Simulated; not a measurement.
## Defect calculation: Y on the Zr site + O vacancy (Y_Zr+V_O) in metastable polar orthorhombic ZrO2

Method: PBE, PAW (plane waves to 420 eV). A supercell of 96 sites (2×2×2 repeats of a cell of 12 atoms) was used; the energies come from a 2×2×2 shifted sampling of its zone. Sites at the start: the Zr site; O(2) 2.14 Å away. Energies of charged states are corrected for periodic images (point charge plus alignment at distant sites). Dielectric constants: PBE linear response of the host. These values are not converged in cell size to better than tenths of an eV.  Spin–orbit coupling is left out. Each state is the lowest found from its start.

The name describes the start; the neighbours show where the atoms ended.

Charges with a result: +1, 0. Others weren't obtained, and one of them could lie lower, also by skipping a charge.

```
charge         moment (μB)  point group  largest move off a lattice site (Å)  neighbours of the last Y atom of the defect at the end (Å)  image correction with alignment (eV)
------  ------------------  -----------  -----------------------------------  ----------------------------------------------------------  ------------------------------------
+1      not spin-polarised           C1                                 0.48      O 2.16, O 2.20, O 2.25, O 2.27, O 2.35, O 2.37, O 2.98                                 -0.05
0                      1.0           C1                                 0.19      O 2.17, O 2.25, O 2.27, O 2.29, O 2.34, O 2.36, O 3.01                                  0.00
```

Point groups are those of the whole cell at tolerances of 0.03 and 0.1 Å ("near" where only the looser one holds); none is given for unsettled states.

Transition levels above the valence-band maximum: ε(+1/0) = 2.69 eV. On the lower envelope of the bound states, inside the gap: (+1/0) at 2.69 eV.

Flagged in the runs: a host whose relaxation on this sampling wasn't shown to rest, a strain field that reaches the edge of the cell.

All states together cost about 100 core-minutes (a rough figure).
